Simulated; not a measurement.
Starting geometry of a relaxation of a model of amorphous silicon oxynitride (Si24O45N2), as a machine-learned potential (CHGNet) left it. It is a model cell: composition and starting density were chosen by hand, and all elements were melted together.

```xyz
71
Lattice="10.2340 0.0000 0.0000 0.0000 10.2340 0.0000 0.0000 0.0000 10.2340" Properties=species:S:1:pos:R:3 pbc="T T T"
Si     1.1290     9.5258     7.1009
Si     1.5457     3.8648     8.9408
Si     9.1088     6.7416     0.9058
Si     8.8382     9.2634     9.0741
Si     1.2887     4.8393     1.6955
Si     6.4770     3.2754     9.6988
Si     9.3609     1.3781     2.6122
Si     6.6259     1.9223     1.9893
Si     4.3477     3.7467     7.3030
Si     3.4726     8.9767     8.9533
Si     1.5080     0.0671     4.0113
Si     9.8024     3.8329     4.1953
Si     2.8858     1.2367     6.0866
Si     4.8515     0.0765     3.0700
Si     5.5539    10.0224     5.7656
Si     5.2920     5.6529     4.7426
Si     2.8912     6.6017     3.2336
Si     0.5491     7.6311     4.9713
Si     9.4363     2.0983     9.8196
Si     0.1345     5.3227     6.7399
Si     8.2339     6.1720     5.1929
Si     3.3942     9.0372     1.5539
Si     6.6943     4.8545     1.9304
Si     5.7416     8.8586     8.2588
O      6.4857     0.9928     6.0915
O      9.1694     7.4460     4.6651
O      6.1240     4.6244     0.4016
O      5.8059     8.6476     6.6619
O      3.9659     6.5889     4.4483
O      4.8692     4.7400     6.0562
O      2.0465     1.4562     4.6556
O      4.9309     9.5913     1.6032
O      5.5906     9.4408     4.1737
O      6.0784     1.9907     0.4452
O      9.2113     8.0549    10.2249
O      1.7023     0.8240     7.1596
O      8.7714     5.7495     6.6862
O      3.0277     4.1406     8.2190
O      2.6868     9.3175     0.1442
O      9.3470     2.2860     3.9897
O      2.6575     5.1757     2.5210
O      5.6636     5.1735     3.1648
O      0.3503     4.1048     5.6258
O      3.3422     7.5036     1.9569
O      0.3134     6.1318     1.2327
O      5.5976     3.4359     8.3312
O      6.6512     6.4643     5.1614
O      7.8363     6.0910     1.6577
O      7.8085     0.8332     2.3741
O      1.4368     7.2075     3.6721
O      3.7985     2.4746     6.4644
O      8.9537     0.5119     9.6654
O      4.6584     7.7853     9.0023
O      0.9607     6.6479     6.2033
O      7.2934     3.3845     2.3363
O      3.8661    10.2100     5.8049
O      2.9730     9.9699     2.9836
O      8.5519     4.9022     4.1955
O      0.6143     5.0658     8.2500
O      9.9042     9.1619     7.8057
O      9.7517     2.1448     1.2288
O      8.0989     3.0610     9.4714
O      1.7907     4.2023     0.3139
O      5.2954     1.6260     2.9446
O      0.2825     0.2055     2.9429
O      7.2630     8.9246     8.8162
O      4.6427    10.1227     8.6034
O      0.4427     4.0940     2.8508
O      2.2780     8.6493     7.8953
N      0.5562     2.5199     8.9445
N      1.0559     9.2348     5.3342
```

The numbers are results of PBE, scalar-relativistic without spin-orbit coupling (plane waves to 420 eV, PAW), not measurements. Sampling: the zone centre alone; Fermi-Dirac width 0.02 eV; no spin polarisation. The cell may change its shape at fixed volume.

Cut-offs for bonds: Si-Si 2.60 Å, Si-O 1.92 Å, Si-N 2.18 Å, O-O 1.58 Å, O-N 1.64 Å, N-N 1.70 Å. Two cations that share two anions don't count as bonded, nor two that share one unless they lie closer than Si-Si 2.38 Å.

Q: What does the relaxation do?

A: The energy falls by 60 meV/atom in 30 steps, and the largest force component goes from 1.96 to 0.024 eV/Å. The run converged. The cubic cell distorts strongly at fixed volume: its vectors become (9.91, -0.16, 0.18), (-0.16, 11.28, 0.27) and (0.18, 0.27, 9.60) Å. Stress components of up to 0.2 GPa stay. Mean coordination at one set of cut-offs (metal atoms count anions alone where O, N, F or Cl are present): Si 3.96 to 3.92, O 2.00 to 1.98, N 2.50 to 2.50. A later run seeded with moments lost them.

Q: How do the atoms move (Å, apart from the cell's own change and a common shift)?

A: 
```tsv
atom	dx	dy	dz
O25	1.72	-0.80	0.18
Si15	1.57	-0.42	-0.07
O57	-1.11	-0.27	-0.31
O32	-0.41	0.71	0.64
O41	0.01	0.77	-0.61
O44	0.36	0.54	0.61
O33	0.76	0.40	0.05
O65	-0.72	0.23	0.41
Si14	0.19	0.37	0.70
O28	0.66	-0.17	-0.03
O64	0.03	0.29	0.55
O56	0.11	0.17	-0.57
O34	-0.42	0.37	0.19
O30	0.00	-0.46	-0.36
O36	0.28	-0.50	0.08
O49	-0.21	0.53	-0.01
O35	0.02	0.23	0.52
O29	-0.31	-0.44	0.04
Si8	-0.23	0.41	0.19
Si11	-0.50	-0.07	0.03
O67	0.17	-0.34	-0.30
Si22	-0.14	0.29	0.35
O27	0.17	-0.04	-0.41
O40	-0.08	0.43	0.01
O42	-0.24	0.07	-0.35
O60	0.15	-0.15	0.37
Si9	-0.09	-0.31	-0.23
Si7	-0.18	0.33	0.13
O45	-0.12	-0.07	-0.37
O68	0.25	0.31	0.00
O62	-0.10	-0.37	-0.06
O31	-0.29	-0.26	-0.02
Si4	0.11	0.11	0.35
Si16	-0.20	-0.21	-0.22
O66	0.09	0.04	0.35
Si5	0.08	0.24	-0.26
O46	-0.05	-0.27	-0.21
O38	-0.09	-0.15	-0.29
O39	0.29	-0.15	0.08
O47	-0.22	-0.20	-0.15
Si23	-0.09	0.05	-0.30
O69	0.11	-0.29	0.02
Si1	0.09	-0.28	0.09
O48	-0.16	0.06	-0.26
O55	-0.14	0.28	-0.01
O51	-0.08	-0.28	-0.10
N71	-0.20	-0.20	0.06
O37	-0.24	-0.13	0.03
Si24	0.24	-0.13	0.02
Si10	0.15	-0.22	-0.01
Si13	-0.02	-0.20	-0.16
O54	-0.23	0.02	0.13
Si12	0.00	0.25	-0.05
O52	0.14	-0.01	0.20
O58	0.02	0.18	-0.15
O26	-0.23	-0.05	0.00
O43	-0.05	0.22	0.02
N70	0.04	-0.08	-0.20
Si17	-0.07	0.20	-0.06
O50	-0.19	-0.07	-0.07
O59	-0.13	-0.13	0.08
Si21	-0.17	-0.08	-0.06
O53	0.18	-0.08	0.01
Si2	-0.10	-0.13	-0.10
Si20	-0.16	0.02	0.06
Si18	-0.17	-0.04	0.03
Si6	-0.06	-0.10	-0.12
O61	0.12	0.08	0.02
Si19	0.07	-0.10	-0.04
Si3	-0.01	0.11	0.03
O63	0.06	-0.02	-0.09
```
